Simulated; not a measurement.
**What Mg → Hf does to Mg2Sn**

Base system: Mg2Sn (space group Fm-3m, No. 225; a = 6.7456 Å).

The change: every Mg is replaced by Hf; the structure is relaxed again.

The values are results of PBEsol (plane waves to 420 eV, PAW, scalar-relativistic without spin-orbit coupling), earlier PAW set, not measurements. k-mesh 12×12×12 (Γ-centred); smearing 0.05 eV (Fermi–Dirac).

The density grows by 7.254 g/cm³ to 10.88 g/cm³ and the lattice parameter a decreases by 12.24 pm, from 674.6 pm to 662.3 pm. The shortest interatomic distance shrinks by 5.3 pm to 286.8 pm and the band gap stays zero.

Final structure:

```xyz
3
Lattice="0.0000 3.3116 3.3116 3.3116 0.0000 3.3116 3.3116 3.3116 0.0000" Properties=species:S:1:pos:R:3 pbc="T T T"
Sn     0.0000     0.0000     0.0000
Hf     1.6558     1.6558     1.6558
Hf     4.9674     4.9674     4.9674
```

No phonon test of stability was made. As relaxed here, Hf2Sn is a hypothetical phase, not in the database extracts checked. The final runs are not spin-polarised. Hf2Sn has a high density of states at the Fermi level and may be magnetic at this level.

The program is a quantum-chemistry and plane-wave code.
